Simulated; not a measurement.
A calculation on TeO2 (P2₁2₁2₁, No. 19) returned equilibrium volume per atom 15.85 Å³/atom, cohesive energy 3.71 eV/atom.

For reference: equilibrium volume per atom 15.13 Å³/atom (measured, 296 K, copied from a table, unchecked, not corrected to a static lattice; as tabulated in doi:10.1107/S2414314617017576).

Q: Which level of theory produced these numbers?
A) revPBE
B) RPBE
C) LDA
D) r²SCAN

A: D, r²SCAN

The others give: revPBE 19.03 Å³/atom, 3.49 eV/atom; LDA 13.97 Å³/atom, 4.92 eV/atom; RPBE 19.55 Å³/atom, 3.45 eV/atom.

Unless a cell is named, each level is at its own relaxed cell (LDA 13.96, r²SCAN 15.85, revPBE 19.03, RPBE 19.56 Å³/atom).

Caveats: the cell is over a tenth larger than the published one: the level's own overestimate first of all, though another phase or state, or a fault of the published cell, is possible (revPBE, RPBE). The program's density-functional and Hartree–Fock values are scalar-relativistic unless marked +SOC, with PAW data made under PBE.
